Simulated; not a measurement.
**Ge: alloy series**

Take Ge in the diamond structure (space group Fd-3m, No. 227) as the base.

```
CELL_PARAMETERS angstrom
      0.00000     2.88111     2.88111
      2.88111     0.00000     2.88111
      2.88111     2.88111     0.00000
ATOMIC_POSITIONS crystal
  Ge 0.50000 0.50000 0.50000
  Ge 0.75000 0.75000 0.75000
```

The other end (x = 1) is Si in the diamond structure (space group Fd-3m, No. 227): 20.46 Å³/atom, gap 0.61 eV.

Si replaces a fraction x of Ge; each row is one arrangement (x, atoms in the cell, starting space group or random), fully relaxed.

Calculations: PBE, PAW, 420 eV (without spin-orbit coupling), earlier PAW set.

Problem. Only one of these has no band gap. Which?
A) x(Si) = 0.125, 8 atoms, Cm
B) x(Si) = 0.25, 8 atoms, Pmma
C) x(Si) = 0.5, 8 atoms, R3m (arrangement A)
D) x(Si) = 0.5, 6 atoms, P3m1

Solution. A, x(Si) = 0.125, 8 atoms, Cm. Computed: x(Si) = 0.25, 8 atoms, Pmma: 0.14 eV; x(Si) = 0.5, 8 atoms, R3m (arrangement A): 0.38 eV; x(Si) = 0.125, 8 atoms, Cm: zero; x(Si) = 0.5, 6 atoms, P3m1: 0.49 eV

These are small ordered cells, not random alloys; other orderings at the same x differ. Stability against distortions was not tested. The final runs are not spin-polarised. The zero or small gap of SiGe3, Ge and SiGe7 can change with the level of theory.
